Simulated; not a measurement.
System: antifluorite Rb₂S. Method: BLYP (plane waves, PAW).

Run with plane-wave cutoff 520 eV, 8×8×8 k mesh, Fermi–Dirac smearing 0.01 eV, scalar-relativistic PAW data made under PBE.

Energies at three volumes about the minimum:

| V (Å³/atom) | E − E_lowest (meV/atom) |
|---|---|
| 41.503 | 0.77 |
| 42.350 | 0.00 |
| 43.197 | 0.71 |

Question: Fit a parabola by hand: where is the minimum, what lattice constant follows, and what is the bulk modulus?

Answer: Slopes: (0.00 − 0.77)/(42.350 − 41.503) = -0.909 and (0.71 − 0.00)/(43.197 − 42.350) = 0.838 meV/Å³. Curvature E″ = 2 × (0.838 − (-0.909))/(43.197 − 41.503) = 2.063 meV/Å⁶. From the middle of the first interval, the slope vanishes at V0 = 41.9265 − (-0.909)/2.063 = 42.367 Å³/atom. B = V0 E″ = 42.367 × 2.063 meV/Å³ × 0.1602 GPa per meV/Å³ = 14.0 GPa. With 12 atoms in the cube, a = (12 × 42.367)^(1/3) = 7.981 Å. The full Birch–Murnaghan fit to all volumes gives V0 = 42.351 Å³/atom and B0 = 14.0 GPa.

Note: the cell is over a tenth larger than the published one: the level's own overestimate first of all, though another phase or state, or a fault of the published cell, is possible.
